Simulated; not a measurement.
Starting structure for the (210) surface of fluorite-type NiSi2 in its 1x1 cell (cut with top plane 2 Si, bottom plane 2 Si), outermost plane spacing 0.61 Å in the ideal cut (one of several cuts of this face), with 2 Si a cell over the bulk's ratio.

```yaml
crystal:
  lattice:
    - [5.44527, 0.00000, 0.00000]
    - [-2.72263, 6.08799, 0.00000]
    - [0.00000, 0.00000, 26.00000]
  atoms:
    - { symbol: Si, position: [0.40000, 0.30000, 0.31268] }
    - { symbol: Si, position: [0.90000, 0.30000, 0.31268] }
    - { symbol: Ni, position: [0.30000, 0.60000, 0.33609] }
    - { symbol: Si, position: [0.70000, 0.90000, 0.35951] }
    - { symbol: Si, position: [0.20000, 0.90000, 0.35951] }
    - { symbol: Ni, position: [0.60000, 0.20000, 0.38292] }
    - { symbol: Si, position: [0.00000, 0.50000, 0.40634] }
    - { symbol: Si, position: [0.50000, 0.50000, 0.40634] }
    - { symbol: Ni, position: [0.90000, 0.80000, 0.42975] }
    - { symbol: Si, position: [0.30000, 0.10000, 0.45317] }
    - { symbol: Si, position: [0.80000, 0.10000, 0.45317] }
    - { symbol: Ni, position: [0.20000, 0.40000, 0.47658] }
    - { symbol: Si, position: [0.60000, 0.70000, 0.50000] }
    - { symbol: Si, position: [0.10000, 0.70000, 0.50000] }
    - { symbol: Ni, position: [0.50000, 0.00000, 0.52342] }
    - { symbol: Si, position: [0.90000, 0.30000, 0.54683] }
    - { symbol: Si, position: [0.40000, 0.30000, 0.54683] }
    - { symbol: Ni, position: [0.80000, 0.60000, 0.57025] }
    - { symbol: Si, position: [0.20000, 0.90000, 0.59366] }
    - { symbol: Si, position: [0.70000, 0.90000, 0.59366] }
    - { symbol: Ni, position: [0.10000, 0.20000, 0.61708] }
    - { symbol: Si, position: [0.50000, 0.50000, 0.64049] }
    - { symbol: Si, position: [0.00000, 0.50000, 0.64049] }
    - { symbol: Ni, position: [0.40000, 0.80000, 0.66391] }
    - { symbol: Si, position: [0.80000, 0.10000, 0.68732] }
    - { symbol: Si, position: [0.30000, 0.10000, 0.68732] }
```

All values below come from PBE (plane waves to 420 eV, PAW).

Slab: 26 atoms, Ni8Si18, 9.7 Å thick at the start (thin: gaps and levels are the slab's own); k 8x6x1, smearing 0.1 eV, dipole-corrected; all atoms relaxed; held to the part of the start's symmetry that mesh and held atoms allow; no spin (magnetic order not tried), no spin-orbit, no U.

Q: Which atoms move most when this structure relaxes, how far, and what energy is gained?

A: the energy falls by 0.74 eV. Moves over a fifth of the largest (Å, atoms counted from 1):

```json
[
 {"atom": "Si4", "Δx": "0.06", "Δy": "0.08", "Δz": "-0.19"},
 {"atom": "Si5", "Δx": "-0.06", "Δy": "0.08", "Δz": "-0.19"},
 {"atom": "Si22", "Δx": "0.06", "Δy": "-0.08", "Δz": "0.19"},
 {"atom": "Si23", "Δx": "-0.06", "Δy": "-0.08", "Δz": "0.19"},
 {"atom": "Ni6", "Δx": "0.00", "Δy": "0.01", "Δz": "0.20"},
 {"atom": "Ni21", "Δx": "0.00", "Δy": "-0.01", "Δz": "-0.20"},
 {"atom": "Si1", "Δx": "0.10", "Δy": "0.03", "Δz": "0.09"},
 {"atom": "Si2", "Δx": "-0.10", "Δy": "0.03", "Δz": "0.09"},
 {"atom": "Si25", "Δx": "0.10", "Δy": "-0.03", "Δz": "-0.09"},
 {"atom": "Si26", "Δx": "-0.10", "Δy": "-0.03", "Δz": "-0.09"},
 {"atom": "Ni3", "Δx": "0.00", "Δy": "0.02", "Δz": "0.06"},
 {"atom": "Ni24", "Δx": "0.00", "Δy": "-0.02", "Δz": "-0.06"},
 {"atom": "Si10", "Δx": "-0.02", "Δy": "0.00", "Δz": "0.04"},
 {"atom": "Si11", "Δx": "0.02", "Δy": "0.00", "Δz": "0.04"},
 {"atom": "Si16", "Δx": "-0.02", "Δy": "0.00", "Δz": "-0.04"},
 {"atom": "Si17", "Δx": "0.02", "Δy": "0.00", "Δz": "-0.04"}
]
```

Path of the relaxation:

```json
[
 {"step": "1", "E − E_final (eV)": "0.741", "largest force component (eV/Å)": "1.256"},
 {"step": "2", "E − E_final (eV)": "0.321", "largest force component (eV/Å)": "0.981"},
 {"step": "3", "E − E_final (eV)": "0.012", "largest force component (eV/Å)": "0.244"},
 {"step": "4", "E − E_final (eV)": "0.001", "largest force component (eV/Å)": "0.060"},
 {"step": "5", "E − E_final (eV)": "0.000", "largest force component (eV/Å)": "0.011"}
]
```
